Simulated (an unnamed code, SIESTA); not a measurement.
A SIESTA input for a self-consistent single point of ZnIr (P-6m2, 2 atoms in the cell) (DFT, LDA PW92, numerical atomic orbitals DZP, PseudoDojo LDA standard norm-conserving potentials (rewritten from UPF to PSML)):

```
# files in the folder: Zn.psml Ir.psml (PseudoDojo LDA standard)
SystemName  ZnIr
SystemLabel ZnIr

NumberOfAtoms                2
NumberOfSpecies              2
%block ChemicalSpeciesLabel
  1 30 Zn
  2 77 Ir
%endblock ChemicalSpeciesLabel
LatticeConstant              1.0 Ang
%block LatticeVectors
     2.777180000    0.000000000    0.000000000
    -1.388590000    2.405108000    0.000000000
     0.000000000    0.000000000    4.163860000
%endblock LatticeVectors
AtomicCoordinatesFormat      Ang
%block AtomicCoordinatesAndAtomicSpecies
     1.388591389    0.801701865    2.081930000  1
     0.000000000    0.000000000    0.000000000  2
%endblock AtomicCoordinatesAndAtomicSpecies

XC.functional                LDA
XC.authors                   PW92
PAO.BasisSize                DZP
PAO.EnergyShift              0.005 Ry
MeshCutoff                   400 Ry
%block kgrid.MonkhorstPack
   18   0   0  0.0
    0  18   0  0.0
    0   0  11  0.0
%endblock kgrid.MonkhorstPack
OccupationFunction           FD
ElectronicTemperature        1160.45 K

MaxSCFIterations             150
SCF.Mixer.Method             Pulay
SCF.Mixer.Weight             0.25
SCF.Mixer.History            6
SCF.DM.Tolerance             1.0E-05
Diag.ParallelOverK           true
WriteForces                  true
```

Question: Translate this input to the unnamed code.

Answer: This is the input that was run; spellings and numerical settings could be chosen otherwise.

Unnamed-code input:
```yaml
# ZnIr
crystal:
  lattice:
    - [2.77718000, 0.00000000, 0.00000000]
    - [-1.38859000, 2.40510800, 0.00000000]
    - [0.00000000, 0.00000000, 4.16386000]
  atoms:
    - { symbol: Zn, position: [0.66666700, 0.33333300, 0.50000000] }
    - { symbol: Ir, position: [0.00000000, 0.00000000, 0.00000000] }
basis:
  ecutwfc: 420.0 eV
kpoints:
  mp_grid: { grid: [18, 18, 11] }
hamiltonian:
  xc: lda
  pseudopotentials: { paw: { folder: ./paw }, kind: paw }
scf:
  occupations: { method: fermi_dirac, width: 0.1 eV }
output:
  forces: true
  eigenvalues: true
  stress: true
```

Basis, cutoffs, solver keys and any potentials are the target program's own. This input uses DFT, LDA (PW92), plane waves, PAW files made with PBE. LDA parametrisations can differ slightly between programs. Both were run: pressure -9.29 GPa in SIESTA and -9.18 in the unnamed code. The unnamed code's pressure is the one without its finite-basis correction.

On the unnamed code: the starting cell comes from a database of computed structures (which also holds hypothetical and non-ambient phases and stackings), without a prior relaxation at this level. Spin polarisation is off. With a pressure of about -9 GPa the cell is away from its equilibrium volume at this level.

On SIESTA: the starting cell comes from a database of computed structures (which also holds hypothetical and non-ambient phases and stackings), without a prior relaxation at this level. Spin polarisation is off. Values carry the incompleteness of an atom-centred basis. With a pressure of about -9 GPa the cell is away from its equilibrium volume at this level.
